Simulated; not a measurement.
Cell and atoms of liquid or glassy (it is in mid-quench) Hf18O36Ta: The frame is taken from the quench, at a set temperature of 2392 K (mean kinetic temperature of the ramp that ends there 2619 K), run with the CHGNet potential and a short-range wall. O atoms were pushed apart under 1.9 Å during the dynamics, to hinder bonds among them. The volume is set by the preparation, not predicted. It is a model cell: composition and starting density were chosen by hand, and all elements were melted together. Formal charges leave 5 electrons over. Levels lie close to the Fermi energy in this frame, and no moments were tried. The stretch lasted under a few ps.

```xyz
55
Lattice="8.9296 0.0000 0.0000 0.0000 8.9296 0.0000 0.0000 0.0000 8.9296" Properties=species:S:1:pos:R:3 pbc="T T T"
Hf     7.3216     4.2400     7.1212
Hf     2.5447     7.3377     1.1420
Hf     0.7132     6.4681     5.5571
Hf     8.7268     4.5988     1.8942
Hf     3.5022     3.4756     7.0122
Hf     8.0533     7.1272     8.7314
Hf     6.0342     1.5470     5.6187
Hf     1.9830     1.7588     0.8360
Hf     3.0360     3.8848     3.2657
Hf     5.4706     8.6615     1.4993
Hf     6.2279     5.7447     3.7090
Hf     4.3602     8.3971     7.2945
Hf     4.9935     5.1987     0.5521
Hf     6.1026     2.3087     2.2384
Hf     8.5960     8.5654     3.6401
Hf     8.8005     2.8402     4.6170
Hf     3.1772     6.2093     4.5471
Hf     2.7077     0.6226     3.7520
O      4.8090     1.3995     3.9265
O      3.3600     0.0442     0.1038
O      2.1063     1.7052     7.4508
O      5.9766     7.8934     8.6784
O      3.7962     7.8839     5.4823
O      4.0322     8.2457     2.7491
O      3.4772     1.6975     2.3094
O      7.7290     1.7325     3.5361
O      5.5039     6.5105     2.0209
O      8.8558     2.9240     7.0137
O      7.9690     6.7271     3.7825
O      3.1331     5.7493     2.2530
O      0.7749     1.0923     4.9797
O      5.0851     4.0481     2.2586
O      0.9907     4.7898     3.5727
O      4.8003     1.7602     6.9802
O      8.6516     0.1209     8.7951
O      3.2541     3.7894     8.8826
O      7.3903     3.8104     2.7834
O      7.3987     0.3575     5.7518
O      7.3490     6.0822     6.5139
O      4.9356     5.5946     5.0206
O      0.6667     3.3082     0.9324
O      6.9274     3.4524     5.4227
O      0.5546     7.5540     7.1188
O      7.4138     5.1413     0.5854
O      1.3498     7.6366     4.3986
O      5.3501     3.9904     7.7351
O      1.5525     2.5236     3.4795
O      7.3674     8.3357     1.9134
O      3.5457     6.6573     8.5479
O      5.7783     1.4655     0.6326
O      2.4242     5.3751     6.4669
O      1.1672     0.1229     2.5822
O      3.7543     3.2334     5.0234
O      0.6910     6.7348     0.8125
Ta     0.4636     0.7639     6.9299
```

All values below come from PBE, scalar-relativistic without spin-orbit coupling (plane waves to 420 eV, PAW). Sampling: the zone centre alone; Fermi-Dirac width 0.1 eV; no spin polarisation, though the count of electrons is odd. One k-point is coarse where levels lie close to the Fermi energy, as here: forces can move by some tenths of an eV/Å on a denser mesh.

**Question.** What static pressure (without the ions' kinetic part) does the frame have on this sampling and cutoff?

**Answer.** 9.99 GPa

**Question.** Give the DFT forces beside those of the CHGNet potential, and the mean absolute difference of the components.

**Answer.** 
```json
[
 {"atom": "Hf1", "Fx": "0.12", "Fy": "0.22", "Fz": "2.17", "Fx CHGNet": "-0.68", "Fy CHGNet": "0.68", "Fz CHGNet": "2.40"},
 {"atom": "Hf2", "Fx": "-0.10", "Fy": "0.34", "Fz": "0.85", "Fx CHGNet": "0.58", "Fy CHGNet": "0.17", "Fz CHGNet": "0.38"},
 {"atom": "Hf3", "Fx": "-5.35", "Fy": "-7.76", "Fz": "6.00", "Fx CHGNet": "-4.42", "Fy CHGNet": "-6.72", "Fz CHGNet": "5.08"},
 {"atom": "Hf4", "Fx": "5.80", "Fy": "4.65", "Fz": "-1.16", "Fx CHGNet": "4.99", "Fy CHGNet": "4.23", "Fz CHGNet": "-1.14"},
 {"atom": "Hf5", "Fx": "-1.28", "Fy": "-0.26", "Fz": "-0.60", "Fx CHGNet": "-0.57", "Fy CHGNet": "-0.59", "Fz CHGNet": "-0.04"},
 {"atom": "Hf6", "Fx": "-1.43", "Fy": "3.22", "Fz": "-1.68", "Fx CHGNet": "-1.55", "Fy CHGNet": "2.91", "Fz CHGNet": "-1.48"},
 {"atom": "Hf7", "Fx": "-2.25", "Fy": "2.54", "Fz": "-4.84", "Fx CHGNet": "-2.63", "Fy CHGNet": "3.16", "Fz CHGNet": "-4.27"},
 {"atom": "Hf8", "Fx": "0.76", "Fy": "1.09", "Fz": "-0.86", "Fx CHGNet": "0.82", "Fy CHGNet": "0.86", "Fz CHGNet": "-1.46"},
 {"atom": "Hf9", "Fx": "-0.41", "Fy": "-3.37", "Fz": "-2.15", "Fx CHGNet": "0.24", "Fy CHGNet": "-3.16", "Fz CHGNet": "-0.76"},
 {"atom": "Hf10", "Fx": "0.27", "Fy": "-2.57", "Fz": "-0.61", "Fx CHGNet": "0.84", "Fy CHGNet": "-1.63", "Fz CHGNet": "-0.41"},
 {"atom": "Hf11", "Fx": "1.47", "Fy": "-1.27", "Fz": "-2.08", "Fx CHGNet": "1.67", "Fy CHGNet": "-1.04", "Fz CHGNet": "-2.76"},
 {"atom": "Hf12", "Fx": "-0.32", "Fy": "0.17", "Fz": "2.31", "Fx CHGNet": "-0.15", "Fy CHGNet": "0.11", "Fz CHGNet": "2.58"},
 {"atom": "Hf13", "Fx": "-2.55", "Fy": "-0.37", "Fz": "-0.59", "Fx CHGNet": "-2.19", "Fy CHGNet": "-0.43", "Fz CHGNet": "-1.07"},
 {"atom": "Hf14", "Fx": "-0.79", "Fy": "1.04", "Fz": "4.27", "Fx CHGNet": "-1.24", "Fy CHGNet": "0.17", "Fz CHGNet": "3.74"},
 {"atom": "Hf15", "Fx": "-4.16", "Fy": "3.12", "Fz": "-0.71", "Fx CHGNet": "-4.29", "Fy CHGNet": "2.77", "Fz CHGNet": "-0.99"},
 {"atom": "Hf16", "Fx": "2.55", "Fy": "2.74", "Fz": "1.27", "Fx CHGNet": "1.83", "Fy CHGNet": "2.29", "Fz CHGNet": "0.73"},
 {"atom": "Hf17", "Fx": "-0.37", "Fy": "3.01", "Fz": "0.48", "Fx CHGNet": "1.00", "Fy CHGNet": "1.71", "Fz CHGNet": "0.66"},
 {"atom": "Hf18", "Fx": "1.79", "Fy": "0.34", "Fz": "2.83", "Fx CHGNet": "2.13", "Fy CHGNet": "0.54", "Fz CHGNet": "2.35"},
 {"atom": "O19", "Fx": "4.42", "Fy": "-0.61", "Fz": "1.25", "Fx CHGNet": "4.44", "Fy CHGNet": "-0.52", "Fz CHGNet": "1.67"},
 {"atom": "O20", "Fx": "-0.78", "Fy": "1.12", "Fz": "0.97", "Fx CHGNet": "-0.70", "Fy CHGNet": "1.32", "Fz CHGNet": "0.73"},
 {"atom": "O21", "Fx": "-0.34", "Fy": "-0.29", "Fz": "0.74", "Fx CHGNet": "-0.45", "Fy CHGNet": "-0.14", "Fz CHGNet": "0.61"},
 {"atom": "O22", "Fx": "-0.32", "Fy": "-1.57", "Fz": "-2.82", "Fx CHGNet": "-0.44", "Fy CHGNet": "-1.39", "Fz CHGNet": "-2.84"},
 {"atom": "O23", "Fx": "-0.15", "Fy": "1.72", "Fz": "0.61", "Fx CHGNet": "-0.54", "Fy CHGNet": "1.00", "Fz CHGNet": "0.42"},
 {"atom": "O24", "Fx": "-3.80", "Fy": "-1.41", "Fz": "0.90", "Fx CHGNet": "-4.10", "Fy CHGNet": "-1.31", "Fz CHGNet": "0.72"},
 {"atom": "O25", "Fx": "-1.55", "Fy": "2.30", "Fz": "-4.47", "Fx CHGNet": "-2.18", "Fy CHGNet": "2.88", "Fz CHGNet": "-4.47"},
 {"atom": "O26", "Fx": "-1.98", "Fy": "-3.52", "Fz": "-1.68", "Fx CHGNet": "-1.29", "Fy CHGNet": "-3.31", "Fz CHGNet": "-1.00"},
 {"atom": "O27", "Fx": "1.36", "Fy": "-0.41", "Fz": "0.31", "Fx CHGNet": "1.06", "Fy CHGNet": "-0.78", "Fz CHGNet": "0.21"},
 {"atom": "O28", "Fx": "-0.31", "Fy": "-0.92", "Fz": "-1.14", "Fx CHGNet": "-0.39", "Fy CHGNet": "-1.09", "Fz CHGNet": "-1.50"},
 {"atom": "O29", "Fx": "-0.14", "Fy": "-2.04", "Fz": "1.50", "Fx CHGNet": "-0.01", "Fy CHGNet": "-1.99", "Fz CHGNet": "1.44"},
 {"atom": "O30", "Fx": "-0.59", "Fy": "-0.56", "Fz": "0.60", "Fx CHGNet": "-0.84", "Fy CHGNet": "-0.35", "Fz CHGNet": "1.13"},
 {"atom": "O31", "Fx": "0.87", "Fy": "-2.07", "Fz": "1.33", "Fx CHGNet": "0.53", "Fy CHGNet": "-2.18", "Fz CHGNet": "1.65"},
 {"atom": "O32", "Fx": "-1.05", "Fy": "-0.19", "Fz": "0.27", "Fx CHGNet": "-1.40", "Fy CHGNet": "-0.12", "Fz CHGNet": "0.31"},
 {"atom": "O33", "Fx": "0.79", "Fy": "1.04", "Fz": "1.88", "Fx CHGNet": "0.60", "Fy CHGNet": "0.92", "Fz CHGNet": "1.79"},
 {"atom": "O34", "Fx": "-1.94", "Fy": "-2.72", "Fz": "2.22", "Fx CHGNet": "-1.80", "Fy CHGNet": "-2.86", "Fz CHGNet": "1.59"},
 {"atom": "O35", "Fx": "1.13", "Fy": "2.15", "Fz": "-1.76", "Fx CHGNet": "1.11", "Fy CHGNet": "2.03", "Fz CHGNet": "-2.25"},
 {"atom": "O36", "Fx": "-0.53", "Fy": "-0.17", "Fz": "3.54", "Fx CHGNet": "-0.82", "Fy CHGNet": "-0.29", "Fz CHGNet": "3.43"},
 {"atom": "O37", "Fx": "-2.50", "Fy": "0.38", "Fz": "3.44", "Fx CHGNet": "-2.60", "Fy CHGNet": "0.43", "Fz CHGNet": "3.30"},
 {"atom": "O38", "Fx": "3.76", "Fy": "-3.17", "Fz": "1.18", "Fx CHGNet": "3.59", "Fy CHGNet": "-3.09", "Fz CHGNet": "1.04"},
 {"atom": "O39", "Fx": "1.57", "Fy": "0.16", "Fz": "0.92", "Fx CHGNet": "1.64", "Fy CHGNet": "-0.14", "Fz CHGNet": "0.73"},
 {"atom": "O40", "Fx": "0.55", "Fy": "-0.30", "Fz": "1.06", "Fx CHGNet": "-0.35", "Fy CHGNet": "-0.18", "Fz CHGNet": "0.88"},
 {"atom": "O41", "Fx": "1.35", "Fy": "-2.87", "Fz": "-1.19", "Fx CHGNet": "1.60", "Fy CHGNet": "-2.99", "Fz CHGNet": "-1.03"},
 {"atom": "O42", "Fx": "-1.76", "Fy": "-0.57", "Fz": "-1.67", "Fx CHGNet": "-1.25", "Fy CHGNet": "-0.46", "Fz CHGNet": "-1.52"},
 {"atom": "O43", "Fx": "-0.23", "Fy": "1.36", "Fz": "0.63", "Fx CHGNet": "0.16", "Fy CHGNet": "1.05", "Fz CHGNet": "-0.32"},
 {"atom": "O44", "Fx": "-2.82", "Fy": "1.19", "Fz": "-3.65", "Fx CHGNet": "-2.47", "Fy CHGNet": "1.20", "Fz CHGNet": "-3.20"},
 {"atom": "O45", "Fx": "4.45", "Fy": "3.02", "Fz": "-3.91", "Fx CHGNet": "3.86", "Fy CHGNet": "2.50", "Fz CHGNet": "-2.77"},
 {"atom": "O46", "Fx": "2.14", "Fy": "2.39", "Fz": "0.18", "Fx CHGNet": "2.50", "Fy CHGNet": "2.26", "Fz CHGNet": "-0.03"},
 {"atom": "O47", "Fx": "1.01", "Fy": "-0.35", "Fz": "-1.15", "Fx CHGNet": "1.12", "Fy CHGNet": "-0.05", "Fz CHGNet": "-1.34"},
 {"atom": "O48", "Fx": "0.75", "Fy": "0.50", "Fz": "1.31", "Fx CHGNet": "0.71", "Fy CHGNet": "0.45", "Fz CHGNet": "1.71"},
 {"atom": "O49", "Fx": "2.06", "Fy": "-1.58", "Fz": "-0.37", "Fx CHGNet": "1.77", "Fy CHGNet": "-1.09", "Fz CHGNet": "0.36"},
 {"atom": "O50", "Fx": "0.51", "Fy": "1.08", "Fz": "-1.10", "Fx CHGNet": "0.28", "Fy CHGNet": "1.11", "Fz CHGNet": "-0.96"},
 {"atom": "O51", "Fx": "-0.73", "Fy": "0.14", "Fz": "-2.70", "Fx CHGNet": "-1.06", "Fy CHGNet": "0.26", "Fz CHGNet": "-3.02"},
 {"atom": "O52", "Fx": "2.26", "Fy": "0.69", "Fz": "-5.17", "Fx CHGNet": "2.18", "Fy CHGNet": "0.70", "Fz CHGNet": "-4.40"},
 {"atom": "O53", "Fx": "-1.04", "Fy": "0.71", "Fz": "-1.21", "Fx CHGNet": "-1.26", "Fy CHGNet": "1.61", "Fz CHGNet": "-1.42"},
 {"atom": "O54", "Fx": "0.75", "Fy": "-1.87", "Fz": "1.73", "Fx CHGNet": "1.17", "Fy CHGNet": "-1.83", "Fz CHGNet": "1.63"},
 {"atom": "Ta55", "Fx": "-0.90", "Fy": "0.34", "Fz": "2.55", "Fx CHGNet": "-0.78", "Fy CHGNet": "0.39", "Fz CHGNet": "3.20"}
]
```
(forces in eV/Å)
Mean absolute difference 0.336 eV/Å against an r.m.s. DFT component of 2.14 eV/Å.
